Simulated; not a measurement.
Output of an unnamed-code run (abridged):

```
WARN basis.ecutwfc = 420 eV, the default
WARN dft: RAYON_NUM_THREADS=1 ignored (pool sized by the plan → 1); use --threads N
Pseudopotentials: kind: paw
Pseudopotential: La, paw, valence charge 11
Pseudopotential: Al, paw, valence charge 3
Pseudopotential: Ni, paw, valence charge 18
Crystal: 8 atoms, lattice volume = 135.540 Å³
Basis set: ecut = 420 eV, 2657 PW (Γ), exchange–correlation on 90×90×90 points (8 copies of the dense FFT grid, shifted against one another)
Bands: 39, of which v1, the nominal top of the filled ones, is band 31 counted from 1 (30 counted from 0)
Symmetry: 8 space group operations
Space group: Immm (ITA 71), of the structure as read, at distance tolerance 5.1e-5 Å
k-points: 27 of 125
PAW frozen core: La, regenerated for the run's functional, and the local potential with it
PAW frozen core: Al, regenerated for the run's functional, and the local potential with it
PAW frozen core: Ni, regenerated for the run's functional, and the local potential with it
Initial density: superposition of atomic densities (chi_scale 0.1, normalization cell, long waves kept (reshape's long-wave potential 0.00 eV rms))
Initial wavefunctions: pseudopotential atomic-orbital guess
Eigensolver: davidson
Functional: x = pbesol(κ = 0.804, μ = 0.12345679012345678), c = pbesol(β = 0.046)
SCF iter   1: F=—  HF=-20400.284352 eV  |F-HF|=—  |Δ(HF+E_count)|=         —  Δρ=5.57e-2  dr2=4.08e0  ethr=3.10e-3  ⟨swp⟩=5.9  Hψ=4202  notcnv=0
all-band conjugate gradients solve this SCF's bands
preconditioner: auto → Kerker (q_TF=auto, 2.395 Å⁻¹)
SCF iter   2: F=—  HF=-20399.540454 eV  |F-HF|=—  |Δ(HF+E_count)|=   7.44e-1  Δρ=2.20e-2  dr2=1.48e0  ethr=3.10e-3  ⟨swp⟩=2.1  Hψ=1787  notcnv=0  defer=1
SCF iter   3: F=—  HF=-20399.214992 eV  |F-HF|=—  |Δ(HF+E_count)|=   3.25e-1  Δρ=1.18e-2  dr2=4.43e-1  ethr=2.39e-3  ⟨swp⟩=2.3  Hψ=1296  notcnv=0  defer=15
SCF iter   4: F=—  HF=-20399.065291 eV  |F-HF|=—  |Δ(HF+E_count)|=   1.50e-1  Δρ=3.98e-3  dr2=1.37e-2  ethr=7.14e-4  ⟨swp⟩=2.3  Hψ=1930  notcnv=0  defer=43
SCF iter   5: F=—  HF=-20399.065483 eV  |F-HF|=—  |Δ(HF+E_count)|=   1.92e-4  Δρ=2.21e-3  dr2=5.31e-3  ethr=2.21e-5  ⟨swp⟩=2.0  Hψ=1860  notcnv=0  defer=43
SCF iter   6: F=—  HF=-20399.065307 eV  |F-HF|=—  |Δ(HF+E_count)|=   1.76e-4  Δρ=2.98e-4  dr2=1.35e-4  ethr=8.56e-6  ⟨swp⟩=1.2  Hψ=1013  notcnv=0  defer=43
SCF iter   7: F=—  HF=-20399.065301 eV  |F-HF|=—  |Δ(HF+E_count)|=   6.56e-6  Δρ=8.95e-5  dr2=1.17e-5  ethr=2.18e-7  ⟨swp⟩=2.0  Hψ=1339  notcnv=0  defer=43
SCF iter   8: F=—  HF=-20399.065281 eV  |F-HF|=—  |Δ(HF+E_count)|=   1.96e-5  Δρ=3.16e-5  dr2=1.35e-6  ethr=1.88e-8  ⟨swp⟩=2.2  Hψ=1531  notcnv=0  defer=41
SCF iter   9: F=-20399.065281 eV  HF=-20399.065281 eV  |F-HF|=6.15e-8  |Δ(HF+E_count)|=   2.30e-7  Δρ=7.34e-6  dr2=7.85e-8  ethr=1.61e-10  ⟨swp⟩=10.6  Hψ=5809  notcnv=0
SCF 1 converged in 9 iterations: F = -20399.065281 eV  dr2 = 7.85e-8
SCF converged after 9 iterations
Free energy (F): -20399.065281 eV
Harris-Foulkes:  -20399.065281 eV  (|F-HF|=6.15e-8)
Internal energy: -20398.985312 eV  (E = F + TS)
E sigma→0 (E₀):  -20399.025297 eV
Entropy (-TS):   -0.079968 eV (-9.996 meV/atom)
Fermi energy:    10.392230 eV
--- Per-component energies (eV) ---
  E_band       = -813.894766
  E_kinetic    = 988.177855
  E_local      = -9676.966313  (includes V_loc(G=0)·N_el)
  E_nonlocal   = -93.226126
  E_hartree    = 4921.464288
  E_xc         = -556.787191
  E_vxc        = -586.832495  (∫ρ·V_xc dr)
  E_paw        = -10857.876213  (= ΣΔE_a)
  E_vpaw       = -1288.002815  (= ΣTr[D̂ρ^β])
  E_aug_tail   = 0.001798  (compensation charges beyond the density's cutoff)
  E_ewald      = -5124.432720
  E_core_change = 0.659310  (= ΣΔE_core)
  E_smearing   = -0.079968  (= −TS)
  E_closure    = -0.000000  (closes the sum)
  Σ components = -20399.065281   (vs F -20399.065281, Δ=0.00e0)
--- Forces (eV/Å), atoms counted from 1 ---
  atom   1  La     0.00000000     0.00000000     0.00000000
  atom   2  Al     0.00000000     0.00000000     0.00000000
  atom   3  Al     0.00000000     0.10034336    -0.00527922
  atom   4  Al     0.00000000    -0.10034336     0.00527922
  atom   5  Al     0.00000000    -0.10034336    -0.00527922
  atom   6  Al     0.00000000     0.10034336     0.00527922
  atom   7  Ni     0.00000000     0.00000000     0.03747835
  atom   8  Ni     0.00000000     0.00000000    -0.03747835
  max |Σ_I F_I| component: 0.00e0 eV/Å
--- Stress (GPa, compression-positive) ---
       -0.535965       0.000000       0.000000
        0.000000      -1.063147       0.000000
        0.000000       0.000000      -1.426120
  P = ⅓ Tr σ = -1.0084 GPa (-10.084 kbar)
  The stress holds the Pulay correction. Without it, at fixed plane waves, as pw.x and ABINIT print it: P = -1.0344 GPa
--- Band table (eV; the first three rows and the last of 27) ---
  k-point 0: bands = ["-92.6754", "-92.6754", "-53.2750", "-53.2748", "-53.2328", "-53.2326", "-53.1657", "-53.1657", "-22.0238", "-5.9292", "-5.7896", "-5.4873", "0.5435", "4.3002", "4.4216", "5.1112", "5.9591", "7.2128", "7.4154", "7.6475", [...]
  k-point 1: bands = ["-92.6754", "-92.6754", "-53.2750", "-53.2748", "-53.2328", "-53.2326", "-53.1658", "-53.1657", "-22.0129", "-5.9077", "-5.7694", "-5.6622", "1.0554", "3.8547", "5.1475", "5.5390", "6.0510", "6.7807", "6.9413", "7.2665", [...]
  k-point 2: bands = ["-92.6754", "-92.6754", "-53.2749", "-53.2749", "-53.2328", "-53.2326", "-53.1659", "-53.1659", "-21.9952", "-5.9265", "-5.8695", "-5.7357", "2.3984", "4.1320", "4.3669", "5.1663", "5.5807", "6.5901", "7.2119", "7.2395", [...]
  k-point 26: bands = ["-92.6754", "-92.6754", "-53.2750", "-53.2748", "-53.2329", "-53.2326", "-53.1658", "-53.1657", "-22.0126", "-5.9157", "-5.7968", "-5.6621", "2.1411", "2.3879", "4.2545", "5.8987", "6.3163", "7.2060", "7.2718", "7.3755", [...]
```

The structure:

```xyz
8
Lattice="-2.0023 3.5071 4.8254 2.0023 -3.5071 4.8254 2.0023 3.5071 -4.8254" Properties=species:S:1:pos:R:3 pbc="T T T"
La     0.0000     0.0000     0.0000
Al     0.0000     3.5071     0.0000
Al     0.0000     1.3230     6.3765
Al     2.0023     2.1841    -1.5511
Al     2.0023     2.1841     1.5511
Al     0.0000     1.3230     3.2743
Ni     0.0000     3.5071     2.2749
Ni     2.0023     0.0000     2.5505
```

### Question
Reconstruct the input of this run.

### Answer
Other spellings and defaults could give the same log, and not every line can be read from it. The input that was run (DFT, PBEsol, plane waves, PAW files made with PBE):

Unnamed-code input:
```yaml
# LaAl5Ni2
crystal:
  lattice:
    - [-2.002270, 3.507095, 4.825430]
    - [2.002270, -3.507095, 4.825430]
    - [2.002270, 3.507095, -4.825430]
  atoms:
    - { symbol: La, position_ang: [0.000000, 0.000000, 0.000000] }
    - { symbol: Al, position_ang: [0.000000, 3.507095, 0.000000] }
    - { symbol: Al, position_ang: [0.000000, 1.323017, 6.376516] }
    - { symbol: Al, position_ang: [2.002270, 2.184078, -1.551086] }
    - { symbol: Al, position_ang: [2.002270, 2.184078, 1.551086] }
    - { symbol: Al, position_ang: [0.000000, 1.323017, 3.274344] }
    - { symbol: Ni, position_ang: [0.000000, 3.507095, 2.274901] }
    - { symbol: Ni, position_ang: [2.002270, 0.000000, 2.550529] }
kpoints:
  mp_grid:
    grid: [5, 5, 5]
hamiltonian:
  xc: pbesol
  pseudopotentials:
    paw: { folder: ./paw }
    kind: paw
scf:
  occupations:
    method: gaussian
    width: 0.272
output:
  forces: true
  eigenvalues: true
  stress: true
```

The starting cell comes from a database of computed structures (which also holds hypothetical and non-ambient phases and stackings), without a prior relaxation at this level. Spin polarisation is off. The unnamed code's pressure includes its estimate of the finite-basis (Pulay) stress.

The unnamed code is a quantum-chemistry and plane-wave program.
